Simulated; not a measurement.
Given:

```yaml
crystal:
  lattice:
    - [0.00000, 1.90984, 1.90984]
    - [1.90984, 0.00000, 1.90984]
    - [1.90984, 1.90984, 0.00000]
  atoms:
    - { symbol: Os, position: [0.00000, 0.00000, 0.00000] }
```

Method: PBEsol, DFPT electron-phonon coupling, linearised Boltzmann equation (plane waves, PAW, scalar-relativistic). Cell: relaxed with this functional, without spin-orbit coupling.

**Question.** Estimate the phonon-limited resistivity at 300 K, by direction if it differs.

**Answer.** 7.3 μΩ·cm.

**Question.** And the electrons' mean free path at that temperature?

**Answer.** 6.2 nm, weighted by the current that each state carries. Wires not much wider than this gain resistivity from their walls.

A metal at this level (no band gap). Only scattering by harmonic phonons is included (no impurities, grain boundaries, electron-electron scattering or thermal expansion). Spin-orbit coupling is left out, which matters with elements this heavy. Halving the electron mesh (36x36x36) moves the resistivity by up to 3 % at 300 K, the mean free path by up to 1 %. Smearing 0.20 eV; phonons on a 6x6x6 q mesh, which this run doesn't test.

Os (Fm-3m) is not the form stable at room temperature and pressure; it is a metastable, high-pressure, high- or low-temperature or hypothetical form.
